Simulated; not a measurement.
# H on the 1x1 (110) surface of zinc-blende GaAs (cut with top plane As + Ga), one in a 2x1 cell, started at the site 'top Ga'

Host crystal: zinc-blende GaAs, with a band gap (PBE, scalar-relativistic without spin-orbit coupling).

These are HSE06, at the PBE geometry (plane waves to 420 eV, PAW) values and carry that method's errors.

Set-up: 21 atoms, 8.6 Å thick at the start under the adsorbate (thin: gaps and levels are the slab's own); mesh 2x3x1; 0.01 eV smearing; dipole correction on; single point; on the structure that PBE left under its start's symmetry; spin-polarised, ending with about 0.7 μB a cell, a value that depends on the mesh, as the adsorption energy may too; the electronic state found breaks the mirror symmetry of the structure (two equivalent As atoms at the top carry 0.20 and 0.03 μB), so the energy belongs to this broken-symmetry state, not shown to be the ground state; orders that need a larger cell were not tried, no spin-orbit, no U, no dispersion correction. The slab shows no gap over 0.04 eV on its mesh. The program's check for a lower electronic state was not made. It is one chosen start, not shown to be the lowest state of the adsorbate.

The adsorption energy against ½ H2(g) at the same level comes out as 1.03 eV and the change of the step from the bottom to the top vacuum level, against the clean slab comes out as 0.39 eV. The height of the binding atom over the mean of the host atoms within 0.3 Å of the top one comes out as 1.182 Å and the nearest host atoms of the binding atom comes out as Ga at 1.57 Å, As at 3.34 Å, As at 3.42 Å. The note is in the relaxation the adsorbate left its starting site by 1.4 Å.

A negative adsorption energy means that the adsorbate is more stable on the surface than in its reference.
